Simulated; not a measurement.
Given:

```yaml
crystal:
  lattice:
    - [3.89108, 0.00000, 0.00000]
    - [0.00000, 3.89108, 0.00000]
    - [0.00000, 0.00000, 3.89108]
  atoms:
    - { symbol: Sr, position: [0.00000, 0.00000, 0.00000] }
    - { symbol: Ti, position: [0.50000, 0.50000, 0.50000] }
    - { symbol: O, position: [0.00000, 0.50000, 0.50000] }
    - { symbol: O, position: [0.50000, 0.50000, 0.00000] }
    - { symbol: O, position: [0.50000, 0.00000, 0.50000] }
```

A single point on SrTiO3, its geometry relaxed with PBEsol.

Calculations: PBEsol, PAW, 420 eV (noncollinear with spin-orbit coupling). Settings: 9×9×9 k-points, 0.05 eV Fermi–Dirac smearing.

Predict the gap character and band gap.

The gap character comes out as indirect, R → Γ and the band gap is 1.84 eV.

Single points use the geometry relaxed with PBEsol. Stability against distortions was not tested. The cell is SrTiO3 in the cubic perovskite structure (space group Pm-3m, No. 221). Many cubic perovskites are stable only at high temperature; tilts and polar distortions were not tested.
